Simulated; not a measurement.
# Effect of H interstitial (started 1.93 Å from the nearest host atom), symmetric start on MgSe

Consider a 16-atom supercell of MgSe in the rock salt structure (space group Fm-3m, No. 225; a = 5.472 Å) at its relaxed geometry.

Now apply this change: a neutral H interstitial (started 1.93 Å from the nearest host atom), symmetric start, atoms relaxed at fixed cell.

Calculations: r2SCAN, no spin-orbit coupling. Settings: 4×4×4 k-points, 0.01 eV Fermi–Dirac smearing.

```csv
quantity,base,changed,shift
largest displacement of a host atom from its site in the perfect cell,–,0.27 Å,–
final site of the added atom,–,2 Mg at 1.92 Å (linear) and 2 Se at 2.20 Å,–
```

The cell is small, so the values are those of an ordered compound at a high defect concentration; dilute-limit values will differ. The defect started on the symmetric site and kept its symmetry, so it may sit on a saddle. The defect cell is spin-polarised and ends with 0.5 μB, a fractional moment that hangs on the mesh and smearing.
